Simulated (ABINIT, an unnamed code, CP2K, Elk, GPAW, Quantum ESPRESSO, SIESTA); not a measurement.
# Code comparison for K2Se (Fm-3m, 3 atoms in the cell)

Self-consistent single point.

```xyz
3
Lattice="0.0000 3.8360 3.8360 3.8360 0.0000 3.8360 3.8360 3.8360 0.0000" Properties=species:S:1:pos:R:3 pbc="T T T"
K      1.9180     1.9180     1.9180
K      5.7539     5.7539     5.7539
Se     0.0000     0.0000     0.0000
```

All programs got the same cell, k-point mesh and kind of occupations (some realise fixed ones as a very narrow smearing) (in the unnamed code's words: kpoints.mp_grid.grid = 8 8 8; scf.occupations.method = fixed); potentials, basis and cutoffs are each program's usual ones.

```csv
code,model,pressure (GPa),gap on the mesh (eV),k-points,cutoff
CP2K,"LDA (Pade form), GPW, DZVP-MOLOPT-SR-GTH basis, GTH-PADE potentials (GTH_POTENTIALS)",-1.34,1.965,260,grid 500 Ry
GPAW,"LDA (Perdew-Wang 92), GPAW PAW datasets LDA (gpaw-data 1.0.1)",-1.52,1.906,29,550 eV
unnamed code,"LDA (PW92), default PAW files made with PBE",-1.47,1.899,29,default
Quantum ESPRESSO,"LDA (PZ), GBRV 1.5 ultrasoft (LDA) pseudopotentials",-2.20,1.898,29,40 Ry
ABINIT,"LDA (PW92), norm-conserving pseudopotentials (PseudoDojo nc-sr-04 LDA standard)",-1.47,1.899,29,43 Ha
SIESTA,"LDA PW92, numerical atomic orbitals DZP, PseudoDojo LDA standard norm-conserving potentials (rewritten from UPF to PSML)",-1.55,1.644,296,grid 350 Ry
Elk,"LDA (PW92), all-electron FP-LAPW, Elk's shipped species files, APW+lo basis with extra local orbitals",–,1.916,29,rgkmax 8
```

A dash marks a value that a program does not give, or that is left out as unsure.

Gaps are read on the mesh.

The spread over the programs that give each value: pressure within 0.86 GPa; gap on the mesh within 0.321 eV.

The starting cell comes from a database of computed structures (which also holds hypothetical and non-ambient phases and stackings), without a prior relaxation at this level.

**Question.** Why do the programs differ, and what cannot be compared?

**Answer.** Differences of this kind can come from the potentials, where these differ, and from what each basis and cutoff leave unconverged. The valence holds different numbers of electrons (CP2K 24, GPAW 24, the unnamed code 34, Quantum ESPRESSO 24, ABINIT 34, SIESTA 34). The zero of total energies and Fermi levels follows the potentials and each program's conventions, so they are not compared here. CP2K and SIESTA use small atom-centred bases, whose incompleteness enters pressures, forces and empty levels differently from a plane-wave cutoff. Elk treats all electrons, but the usual bases taken here (sphere radii, linearisation, local orbitals, empty states) were not tested for convergence, so the values are no reference for the others. The unnamed code's pressure is given at a fixed set of plane waves, as the other plane-wave codes print theirs. The same LDA comes in different parametrisations, which differ slightly. The programs reduce the same mesh by symmetry to different extents, which changes the work and not the result. In the gap, SIESTA (by 0.255) lies more than 0.12 eV from the median of the plane-wave programs.

Left out of this page: FLEUR (with a known weakness of the program).

Keys are those of the unnamed code.
